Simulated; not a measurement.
## HgTe: element substitutions

Take HgTe in the zinc blende structure (space group F-43m, No. 216; a = 6.651 Å) as the base.

Each row replaces one element on all its sites; cell and atoms are relaxed.

Levels (PAW): PBE (420 eV, scalar-relativistic without spin-orbit coupling); r2SCAN (500 eV, no SOC).

The base cell above is that of PBE; each level relaxes its own structures.

```tsv
case	volume per atom, PBE	volume per atom, r2SCAN
Te → Sb	34.99 Å³	33.51 Å³
Hg → Pd	27.64 Å³	26.96 Å³
Hg → Au	30.89 Å³	29.93 Å³
Te → H	15.84 Å³	15.25 Å³
```

PBE lies above r2SCAN in every row, by 0.59 Å³ to 1.48 Å³. They put the cases in the same order.

A substituted structure can be a hypothetical phase: it was relaxed in the symmetry of its start and not tested for stability. No spin polarisation for HgSb (odd electron count), PdTe, AuTe (odd electron count) and HgH (odd electron count).
